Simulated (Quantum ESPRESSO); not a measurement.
# Short convergence ladders for FePt (P4mm, 2 atoms in the cell)

```
FePt
1.0
    2.73360     0.00000     0.00000
    0.00000     2.73360     0.00000
    0.00000     0.00000     3.72855
Fe Pt
1 1
Cartesian
  0.00000   0.00000   0.05000
  1.36680   1.36680   1.86427
```
Moments meant for the start (each program seeds them in its own way; μB, in the order of the atoms Fe Pt): 3.0 0.0.

Base method: PBE, PSlibrary ultrasoft (PBE) pseudopotentials (plane waves; Quantum ESPRESSO 7.5).

Base settings: ecutwfc = 55 Ry; ecutrho = 550 Ry; occupations = smearing; smearing = gaussian; degauss = 0.0073499 Ry; nspin = 2; potentials = {Fe: Fe.pbe-n-rrkjus_psl.1.0.0.UPF, Pt: Pt.pbe-n-rrkjus_psl.1.0.0.UPF}; K_POINTS = automatic 6 6 4 0 0 0; conv_thr = 1e-11 Ry; mixing_beta = 0.3.

The count of work is k-points × plane waves × bands × iterations; it is no time. Core times come from one kind of shared machine, to one figure; runs under 30 s give none.

**Shifted k-point meshes**

Only quantities that move along the ladder and can be compared are tabulated.

The net moment itself changes with the mesh, so the steps in energy and pressure include the effect of that change.

| K_POINTS | free energy less the last step's (meV/atom) | pressure (GPa) | largest difference of a force vector from the last step's (eV/Å) | net moment (μB/atom) | count of work / last |
|---|---|---|---|---|---|
| automatic 2 2 2 1 1 1 | -703.33 | -0.60 | 0.098 | 2.000 | 0.0018 |
| automatic 3 3 3 1 1 1 | 91.33 | -1.50 | 0.017 | 1.455 | 0.013 |
| automatic 5 5 4 1 1 1 | -38.79 | 0.93 | 0.005 | 1.600 | 0.023 |
| automatic 6 6 5 1 1 1 | 14.56 | 3.84 | 0.007 | 1.725 | 0.060 |
| automatic 21 21 16 1 1 1 | 0.00 | 2.70 | 0.000 | 1.665 | 1.0 |

Coarsest K_POINTS that holds the net moment within 0.05 μB/atom: not settled: the last two steps still differ by 0.060 μB/atom, over half the tolerance, so the ladder does not show it.

**The k-point mesh at a smearing width of 0.3 eV**

In this ladder: degauss = 0.02205 Ry.

Only quantities that move along the ladder and can be compared are tabulated.

| K_POINTS | free energy less the last step's (meV/atom) | pressure (GPa) | largest difference of a force vector from the last step's (eV/Å) | count of work / last | core time / last (rough) |
|---|---|---|---|---|---|
| automatic 4 4 3 0 0 0 | -20.22 | 2.39 | 0.060 | 0.029 | 0.1 |
| automatic 6 6 5 0 0 0 | -11.21 | 2.48 | 0.004 | 0.064 | 0.1 |
| automatic 9 9 7 0 0 0 | 2.21 | 2.86 | 0.001 | 0.14 | 0.2 |
| automatic 13 13 10 0 0 0 | -0.92 | 2.83 | 0.000 | 0.38 | 0.4 |
| automatic 19 19 14 0 0 0 | 0.00 | 2.90 | 0.000 | 1.0 | 1 |

Coarsest K_POINTS that holds the free energy within 2 meV/atom of the last step, with all finer ones: automatic 13 13 10 0 0 0, at 0.38 of the last step's count of work and about 0.4 of the last step's time; the step before is off by 2.2 meV/atom.

Coarsest K_POINTS that holds the pressure within 0.2 GPa of the last step, with all finer ones: automatic 9 9 7 0 0 0, at 0.14 of the last step's count of work and about 0.2 of the last step's time; the step before is off by 0.42 GPa.

Coarsest K_POINTS that holds the forces within 0.02 eV/Å of the last step, with all finer ones: automatic 6 6 5 0 0 0, at 0.064 of the last step's count of work and about 0.1 of the last step's time; the step before is off by 0.060 eV/Å.

On the base run: the starting cell has typed, rounded lattice constants, without a prior relaxation at this level. Its lattice was rescaled by up to half a per cent. One atom was moved a little off its site on purpose. The magnetic order is the one reached from the typed start; others were not searched systematically. Without a gap this mesh is coarse (it stands for a supercell whose shortest vector is 15 Å).
